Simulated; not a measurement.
ZnSe: uniaxial strain ε_zz = −0.50 %

Start from ZnSe in the zinc blende structure (space group F-43m, No. 216; a = 5.733 Å). Axes: x, y, z lie along the cube axes.

It is then changed as follows: the cell is compressed by 0.50 % along z with no lateral relaxation; the atoms relax in the strained cell.

The values are results of PBE, no spin-orbit coupling, not measurements. Γ-centred 10×10×10 mesh, Fermi–Dirac width 0.05 eV.

- Volume per atom: 23.44 Å³ (base 23.55 Å³)
- Space group: I-4m2 (No. 119) (base F-43m (No. 216))
- Shortest interatomic distance: 2.478 Å (base 2.482 Å)
- Energy relative to the base (free energy F): +0.1 meV/atom
- Pressure (mean of the normal stresses, compression positive): 0.28 GPa (base 0.00 GPa)
- Band gap: 1.16 eV (base 1.15 eV)
- Gap character: direct at Γ (base direct at Γ)
- Electron mass: 0.091 mₑ (at Γ) (base 0.090 mₑ (at Γ))
- Valence-band top at Γ (three highest levels, from the VBM): 0.00, -0.02, -0.02 eV (base 0.00, 0.00, 0.00 eV)
- Valley order (the lowest conduction-band minima on the path, energy above the VBM, named in the base's zone): Γ 1.16 eV; L along [1-11] 2.48 eV (base Γ 1.15 eV; L along ⟨111⟩ 2.49 eV)
- Stress (xx, yy, zz, yz, xz, xy; compression positive): (0.22, 0.22, 0.40, 0.00, 0.00, 0.00) GPa

Cost of the whole job for the changed cell (relaxation, final SCF and bands): about 24 core-seconds (a rough figure).

Effective masses come from finite differences of ±0.01 Å⁻¹. Stability against distortions was not tested. Labels are those of the standard path for the cell's own space group.
